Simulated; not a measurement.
A structure of TiS2 on TaS2 (TaS2 trigonal-prismatic (1H); TiS2 octahedral (1T); facing atoms over hollows or bridges; layers strained to one cell) off equilibrium:

```
CELL_PARAMETERS angstrom
      3.31285     0.00000     0.00000
     -1.65642     2.86901     0.00000
      0.00000     0.00000    27.10000
ATOMIC_POSITIONS crystal
  S  0.66667 0.33333 0.33210
  Ta 0.33333 0.66667 0.39004
  S  0.66667 0.33333 0.44797
  S  0.00000 0.00000 0.56236
  Ti 0.33333 0.66667 0.61513
  S  0.66667 0.33333 0.66790
```

Method: PBE (plane waves to 420 eV, PAW). Spin–orbit coupling is left out; the runs are not spin-polarised. Its k-point mesh 15×15×1, Fermi–Dirac width 0.05 eV. A dipole correction is on.

**Question.** What forces act on the atoms (eV/Å, in the order given)?

**Answer.** 
```
atom     Fx     Fy      Fz
----  -----  -----  ------
S1    0.000  0.000  -0.058
Ta2   0.000  0.000   0.054
S3    0.000  0.000  -0.058
S4    0.000  0.000  -0.333
Ti5   0.000  0.000  -0.050
S6    0.000  0.000   0.445
```
